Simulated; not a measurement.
Starting structure for the (110) surface of alpha tin, Cl on every dangling bond (bottom of the slab: built like the top, H on every dangling bond, free).

```xyz
16
Lattice="4.7072 0.0000 0.0000 0.0000 6.6570 0.0000 0.0000 0.0000 31.5000" Properties=species:S:1:pos:R:3 pbc="T T T"
Sn     0.0000     0.0000     9.6007
Sn     2.3536     4.9927     9.6007
Sn     2.3536     3.3285    11.9543
Sn     0.0000     1.6642    11.9543
Sn     0.0000     0.0000    14.3079
Sn     2.3536     4.9927    14.3079
Sn     2.3536     3.3285    16.6615
Sn     0.0000     1.6642    16.6615
Sn     0.0000     0.0000    19.0151
Sn     2.3536     4.9927    19.0151
Sn     2.3536     3.3285    21.3686
Sn     0.0000     1.6642    21.3686
H      0.0000     1.0161     8.1637
H      2.3536     3.9766     8.1637
Cl     2.3536     4.7199    23.3363
Cl     0.0000     0.2728    23.3363
```

Level of theory: PBE (plane waves to 420 eV, PAW).

Set-up: 16 atoms, 15.2 Å thick at the start with caps and adatoms; mesh 6x5x1; 0.025 eV smearing; dipole correction on; 4 atoms held, the rest relaxed; held to the start's symmetry, so lower structures may exist; no spin, no spin-orbit, no U. Held atoms (counted from 1): 5, 6, 7, 8.

### Question
Which atoms move most when this structure relaxes, how far, and what energy is gained?

### Answer
the energy falls by 0.15 eV. It is one candidate, not shown to be the stable structure of the face. Moves over a fifth of the largest (Å, atoms counted from 1):

| atom | Δx | Δy | Δz |
|---|---|---|---|
| Cl15 | 0.00 | -0.27 | 0.03 |
| Cl16 | 0.00 | 0.27 | 0.03 |
| H13 | 0.00 | -0.05 | 0.08 |
| H14 | 0.00 | 0.05 | 0.08 |
| Sn1 | 0.00 | -0.03 | 0.07 |
| Sn2 | 0.00 | 0.03 | 0.07 |
| Sn11 | 0.00 | -0.03 | -0.06 |
| Sn12 | 0.00 | 0.03 | -0.06 |

Path of the relaxation:

```
step  E − E_final (eV)  largest force component (eV/Å)
----  ----------------  ------------------------------
1                0.147                           0.730
2                0.065                           0.533
3                0.016                           0.225
4                0.002                           0.051
5                0.000                           0.015
```
